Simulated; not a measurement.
The parent structure is InSb in the zinc blende structure (space group F-43m, No. 216; a = 6.635 Å). Axes: x, y, z lie along the cube axes.

Computed with an electronic-structure code, PBE, PAW, cutoff 420 eV, scalar-relativistic without spin-orbit coupling.

Strains are applied to the cell and any free atomic positions relax; under biaxial strain the out-of-plane vector relaxes too.

One change was made to it. Results:

```csv
quantity,base,after
"pressure (mean of the normal stresses, compression positive)",0.0 GPa,-1.0 GPa
energy relative to the base (free energy F),0 meV/atom,+7.5 meV/atom
shortest interatomic distance,2.873 Å,2.878 Å
```

Task: Which change produced these results?
A) biaxial strain −1.25 %, plane normal [111], relaxed out of plane
B) biaxial strain +2.08 %, plane normal [111], relaxed out of plane
C) biaxial strain +2.50 %, plane normal [111], relaxed out of plane
D) biaxial strain +0.42 %, plane normal [111], relaxed out of plane

Result: B, biaxial strain +2.08 %, plane normal [111], relaxed out of plane. For comparison, the energy relative to the base in the other runs: biaxial strain −1.25 %, plane normal [111], relaxed out of plane gives +2.9 meV/atom; biaxial strain +2.50 %, plane normal [111], relaxed out of plane gives +11 meV/atom; biaxial strain +0.42 %, plane normal [111], relaxed out of plane gives +0.3 meV/atom.

No phonon test of stability was made. All final runs are without spin polarisation.
